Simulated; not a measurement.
Effect of uniaxial strain ε_zz = −1.50 % on Ta

The parent structure is Ta in the bcc (W type) structure (space group Im-3m, No. 229; a = 3.320 Å; relaxed with 0.1 eV smearing). Axes: x, y, z lie along the cube axes.

The change: the cell is compressed by 1.50 % along z with no lateral relaxation; the atoms relax in the strained cell.

Level of theory: PBE, spin-orbit coupling left out. Settings: 28×28×28 k-points, 0.1 eV Fermi–Dirac smearing.

The volume per atom drops by 0.27 Å³, from 18.30 Å³ to 18.03 Å³ and the space group becomes I4/mmm (No. 139) (base: Im-3m (No. 229)). The shortest interatomic distance decreases by 0.0143 Å to 2.861 Å and the energy rises by 3.5 meV/atom. The band gap stays zero and the stress (xx, yy, zz, yz, xz, xy; compression positive) comes out as (2.5, 2.5, 4.1, 0.0, 0.0, 0.0) GPa.

Whether these cells are dynamically stable was not tested. The final runs are not spin-polarised.
